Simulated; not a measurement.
Structure of molten Ta27N22 (periodic cell): The frame is taken from the liquid, at a set temperature of 3300 K (mean kinetic temperature of the stretch 3189 K), run with the CHGNet potential and a short-range wall. N atoms were pushed apart under 1.9 Å during the dynamics, to hinder bonds among them. The volume is set by the preparation, not predicted. It is a model cell: composition and starting density were chosen by hand, and all elements were melted together. Formal charges leave 69 electrons over. Levels lie close to the Fermi energy in this frame, and no moments were tried. The stretch lasted under a few ps.

```xyz
49
Lattice="8.6897 0.0000 0.0000 0.0000 8.6897 0.0000 0.0000 0.0000 8.6897" Properties=species:S:1:pos:R:3 pbc="T T T"
Ta     2.0565     6.4068     0.5374
Ta     6.9736     0.4977     3.0488
Ta     5.6050     1.8396     5.0235
Ta     2.8126     0.5385     0.7946
Ta     3.4144     0.2152     6.5423
Ta     0.2121     8.5661     8.3999
Ta     7.9470     2.3858     6.0799
Ta     3.9026     4.4916     0.1826
Ta     3.8551     6.0004     2.4988
Ta     0.7729     7.8602     2.8019
Ta     5.7143     4.5398     6.6051
Ta     1.9914     3.2390     7.1366
Ta     7.6111     4.5507     0.5932
Ta     8.5835     5.6446     6.6860
Ta     6.7051     4.2740     3.5294
Ta     0.7369     0.0577     5.7622
Ta     1.1476     2.5507     1.1866
Ta     1.2227     2.4586     4.1579
Ta     5.9002     6.8453     4.2735
Ta     5.5685     3.0195     1.7525
Ta     3.4347     0.1919     3.5248
Ta     5.4995     7.4085     0.2673
Ta     5.4048     1.5060     8.1300
Ta     2.8357     6.3116     5.6456
Ta     3.7574     3.5978     4.7730
Ta     7.0907     0.0631     6.2692
Ta     0.7664     5.1840     3.3385
N      4.6819     1.8681     3.0069
N      6.6742     8.6878     8.2239
N      7.8452     7.9391     4.2879
N      8.2570     3.3733     2.6467
N      8.4412     1.3032     4.2336
N      5.6263     7.7645     2.3338
N      3.9260     6.3470     7.9546
N      0.0634     3.0728     8.0792
N      6.9738     6.5095     5.9774
N      1.9118     1.2664     2.5563
N      1.5884     4.8199     5.2960
N      1.9335     7.8686     7.1453
N      5.0823     5.2150     4.3388
N      2.1245     4.1655     2.1966
N      3.8478     4.3748     6.6868
N      2.6929     7.5529     2.2988
N      5.9024     3.4776     8.4559
N      4.4344     7.7453     5.4016
N      2.1841     1.8647     6.0223
N      7.1987     6.4417     0.3133
N      8.0652     0.2713     1.5402
N      2.0198     7.7028     4.6052
```

Computed with PBE, scalar-relativistic without spin-orbit coupling (plane waves to 420 eV, PAW). Sampling: one k-point at (1/4, 1/4, 1/4); Fermi-Dirac width 0.1 eV; no spin polarisation, though the count of electrons is odd. One k-point is coarse where levels lie close to the Fermi energy, as here: forces can move by some tenths of an eV/Å on a denser mesh.

### Question
What static pressure (without the ions' kinetic part) does the frame have on this sampling and cutoff?

### Answer
11.79 GPa

### Question
Predict the force on each atom.

### Answer

```
atom     Fx     Fy     Fz
----  -----  -----  -----
Ta1   -2.19   0.92  -2.34
Ta2   -2.27   2.49  -1.74
Ta3   -1.97   0.63   0.72
Ta4    1.15  -0.54  -1.09
Ta5    2.63   4.30   0.73
Ta6   -0.58  -1.30   2.58
Ta7    0.31   4.81   2.60
Ta8   -0.57  -1.40  -0.03
Ta9    2.40  -2.85   2.86
Ta10  -0.54   0.21  -0.46
Ta11   3.82   0.22  -1.16
Ta12  -1.01   5.04   3.71
Ta13   0.62   1.04  -1.11
Ta14   0.17   0.11   0.24
Ta15   1.99  -1.55   1.79
Ta16   2.72  -0.28  -2.80
Ta17  -1.89   3.52  -0.21
Ta18   1.22   2.54  -1.72
Ta19   2.31   5.59   1.12
Ta20  -1.57  -2.05   0.11
Ta21   3.02   0.88   1.54
Ta22  -2.53  -3.19   1.73
Ta23  -0.59   0.93  -1.13
Ta24   0.51  -0.83   3.11
Ta25   0.96   0.70  -1.04
Ta26  -4.79  -4.42  -0.35
Ta27   0.63  -1.50   0.32
N28   -1.43  -1.90   1.69
N29    1.54   2.25  -1.19
N30    0.51  -2.22  -0.42
N31    1.81   0.86  -1.88
N32    0.12   1.56   1.16
N33   -2.32  -1.89   0.31
N34    1.17   1.45   0.34
N35    0.42   0.29  -0.24
N36   -0.88  -2.00   1.89
N37    0.59  -0.81   0.48
N38   -2.16  -2.20  -0.56
N39   -1.67  -1.63   3.92
N40   -3.83  -3.34   0.18
N41    1.05   0.73  -0.21
N42   -3.60  -1.66  -0.51
N43    0.74  -0.19  -4.19
N44   -0.16   2.38  -0.21
N45    1.68   0.04  -1.48
N46    0.92  -5.40  -4.34
N47    0.80  -1.94  -0.60
N48    1.81   0.32   0.22
N49   -1.06   1.26  -2.34
```
(forces in eV/Å)
